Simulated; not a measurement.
```yaml
crystal:
  lattice:
    - [3.88195, 0.00000, 0.00000]
    - [0.00000, 6.39576, 0.00000]
    - [0.00000, 0.00000, 18.17138]
  atoms:
    - { symbol: Ga, position: [0.00000, 0.95199, 0.99092] }
    - { symbol: P, position: [0.00000, 0.32236, 0.00290] }
    - { symbol: Ga, position: [0.50000, 0.44507, 0.06386] }
    - { symbol: P, position: [0.50000, 0.81812, 0.05097] }
    - { symbol: Ga, position: [0.50000, 0.94507, 0.17449] }
    - { symbol: P, position: [0.50000, 0.31812, 0.18737] }
    - { symbol: Ga, position: [0.00000, 0.45199, 0.24742] }
    - { symbol: P, position: [0.00000, 0.82236, 0.23545] }
    - { symbol: Cd, position: [0.00000, 0.01445, 0.35857] }
    - { symbol: O, position: [0.00000, 0.38564, 0.35062] }
    - { symbol: Cd, position: [0.50000, 0.53816, 0.40087] }
    - { symbol: O, position: [0.50000, 0.89259, 0.40849] }
    - { symbol: Cd, position: [0.50000, 0.04011, 0.52010] }
    - { symbol: O, position: [0.50000, 0.40245, 0.51416] }
    - { symbol: Cd, position: [0.00000, 0.54232, 0.56052] }
    - { symbol: O, position: [0.00000, 0.90273, 0.56426] }
    - { symbol: Cd, position: [0.00000, 0.04232, 0.67783] }
    - { symbol: O, position: [0.00000, 0.40273, 0.67408] }
    - { symbol: Cd, position: [0.50000, 0.54011, 0.71825] }
    - { symbol: O, position: [0.50000, 0.90245, 0.72418] }
    - { symbol: Cd, position: [0.50000, 0.03816, 0.83747] }
    - { symbol: O, position: [0.50000, 0.39259, 0.82986] }
    - { symbol: Cd, position: [0.00000, 0.51445, 0.87978] }
    - { symbol: O, position: [0.00000, 0.88564, 0.88773] }
```

Method: PBE (plane waves to 420 eV, PAW). Spin–orbit coupling is left out; PBE gaps are too small against experiment. Its k-point mesh 8×5×2, Fermi–Dirac width 0.01 eV.

Problem. This cell holds two materials in layers. Name them, and give its gap.

Solution. A (10-10) superlattice of 2 layers of GaP and 4 of CdO (both in the wurtzite type), in-plane lattice that of GaP; the cell holds Ga4P4Cd8O8 (GaP and CdO held in this type, which need not be the stable form).
- strain of bulk CdO held on this lattice, in plane and along the normal: +5.78 and +10.34 %, then -9.83 %
- PBE gap of the superlattice over the mesh and listed points off it: 0.07 eV (an upper bound: between these points the bands may come closer or overlap)
